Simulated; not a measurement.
Consider CdS in the zinc blende structure (space group F-43m, No. 216; a = 5.8248 Å). Axes: x, y, z lie along the cube axes.

Now apply this change: compressive biaxial strain of 0.91 % in the plane normal to [001], as in epitaxy on a mismatched substrate; the out-of-plane cell vector and the atoms relax.

Levels (PAW, earlier PAW set): PBEsol (420 eV, no spin-orbit coupling); r2SCAN (500 eV, scalar-relativistic without spin-orbit coupling).

The geometry is relaxed with PBEsol.

* **PBEsol pressure**: 0.30 GPa
* **PBEsol band gap**: 1.00 eV
* **PBEsol electron mass**: 0.11 mₑ (at Γ)

Problem. Predict the pressure, band gap and electron mass from r2SCAN.

Solution. The pressure goes up by 1.82 GPa, from 0.30 GPa to 2.12 GPa; the band gap rises by 0.59 eV (1.00 eV → 1.59 eV); the electron mass changes from 0.11 mₑ (at Γ) to 0.16 mₑ (at Γ).

Single points use the geometry relaxed with PBEsol. Their cutoffs differ, which shifts pressures a little. Masses are band curvatures over ±0.01 Å⁻¹ around the edge. No phonon test of stability was made.
